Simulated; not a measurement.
Start of a relaxation of (Zn,Cd)O alloy cell Cd3ZnO4 (wurtzite start), prepared with a machine-learned potential:

```xyz
16
Lattice="7.1627 0.0000 0.0000 0.0000 6.1919 0.0000 0.0000 0.0000 5.6909" Properties=species:S:1:pos:R:3 pbc="T T T"
Cd     0.0000     2.0375    -0.0443
Zn     3.5814     2.1172    -0.0192
Cd     1.8866     5.1433    -0.0120
Cd     5.2762     5.1433    -0.0120
Cd     1.8865     1.0486     2.8335
Cd     5.2762     1.0486     2.8335
Zn     3.5814     4.0747     2.8263
Cd     0.0000     4.1544     2.8012
O      0.0000     2.0144     2.1953
O      3.5814     2.2427     1.9929
O      1.9513     5.0877     2.2291
O      5.2114     5.0877     2.2291
O      1.9513     1.1042     5.0745
O      5.2114     1.1042     5.0745
O      3.5814     3.9492     4.8383
O      0.0000     4.1775     5.0408
```

All values below come from PBE (plane waves to 420 eV, PAW). Scalar-relativistic, without spin–orbit coupling. Its k-point mesh 3×4×4, Fermi–Dirac width 0.01 eV.

Held fixed: nothing of the cell; free forces relaxed under 0.03 eV/Å.

Problem. What does it relax into, and how much energy is released?

Solution. The energy falls by 0.017 eV, and the end has space group Pmc2_1, which the start had and the run cannot lower.

```xyz
16
Lattice="7.1648 0.0000 0.0000 0.0000 6.1678 0.0000 0.0000 0.0000 5.6416" Properties=species:S:1:pos:R:3 pbc="T T T"
Cd     0.0000     2.0274    -0.0397
Zn     3.5824     2.1005    -0.0251
Cd     1.8921     5.1160    -0.0240
Cd     5.2727     5.1160    -0.0240
Cd     1.8921     1.0519     2.7968
Cd     5.2727     1.0519     2.7968
Zn     3.5824     4.0673     2.7957
Cd     0.0000     4.1404     2.7811
O      0.0000     2.0042     2.1925
O      3.5824     2.2413     1.9757
O      1.9454     5.0720     2.2148
O      5.2194     5.0720     2.2148
O      1.9454     1.0958     5.0355
O      5.2194     1.0958     5.0355
O      3.5824     3.9265     4.7965
O      0.0000     4.1637     5.0133
```
